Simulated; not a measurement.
A 53-atom cell of Mo vacancy + Ta on the Mo site in bcc Mo, charge 0, off equilibrium (a step of a relaxation). These are PBE, PAW (plane waves to 420 eV) values and carry that method's errors. 4×4×4 shifted k-points, no spin polarisation. The relaxation began from host sites. No random moves were made, so the site's symmetry is held.

```
53
Lattice="9.482 0.000 0.000 0.000 9.482 0.000 0.000 0.000 9.482" Properties=species:S:1:pos:R:3 pbc="T T T"
Ta     1.470     1.470     1.470
Mo    -0.062    -0.062     3.171
Mo     1.564     1.564     4.737
Mo     0.000     0.000     6.390
Mo     1.551     1.551     7.941
Mo    -0.062     3.171    -0.062
Mo     1.564     4.737     1.564
Mo    -0.028     3.172     3.172
Mo     1.547     4.756     4.756
Mo    -0.001     3.142     6.347
Mo     1.570     4.763     7.900
Mo     0.000     6.390     0.000
Mo     1.551     7.941     1.551
Mo    -0.001     6.347     3.142
Mo     1.570     7.900     4.763
Mo    -0.001     6.346     6.346
Mo     1.536     7.925     7.925
Mo     3.171    -0.062    -0.062
Mo     4.737     1.564     1.564
Mo     3.172    -0.028     3.172
Mo     4.756     1.547     4.756
Mo     3.142    -0.001     6.347
Mo     4.763     1.570     7.900
Mo     3.172     3.172    -0.028
Mo     4.756     4.756     1.547
Mo     3.174     3.174     3.174
Mo     4.737     4.737     4.737
Mo     3.143     3.143     6.348
Mo     4.746     4.746     7.929
Mo     3.142     6.347    -0.001
Mo     4.763     7.900     1.570
Mo     3.143     6.348     3.143
Mo     4.746     7.929     4.746
Mo     3.149     6.345     6.345
Mo     4.754     7.903     7.903
Mo     6.390     0.000     0.000
Mo     7.941     1.551     1.551
Mo     6.347    -0.001     3.142
Mo     7.900     1.570     4.763
Mo     6.346    -0.001     6.346
Mo     7.925     1.536     7.925
Mo     6.347     3.142    -0.001
Mo     7.900     4.763     1.570
Mo     6.348     3.143     3.143
Mo     7.929     4.746     4.746
Mo     6.345     3.149     6.345
Mo     7.903     4.754     7.903
Mo     6.346     6.346    -0.001
Mo     7.925     7.925     1.536
Mo     6.345     6.345     3.149
Mo     7.903     7.903     4.754
Mo     6.347     6.347     6.347
Mo     7.937     7.937     7.937
```

Which atoms (counted from 1) feel the largest forces, and how much energy is released between this frame and the end of the relaxation?


| atom | Fx | Fy | Fz | size (eV/Å) |
|---|---|---|---|---|
| Ta1 | 0.61 | 0.61 | 0.61 | 1.06 |
| Mo2 | 0.59 | 0.59 | 0.10 | 0.84 |
| Mo6 | 0.59 | 0.10 | 0.59 | 0.84 |
| Mo18 | 0.10 | 0.59 | 0.59 | 0.84 |
From this frame, relaxation lowers the energy by 0.41 eV. The frame is a step that overshot and lies above the start: from the host sites, the whole relaxation releases only 0.10 eV.
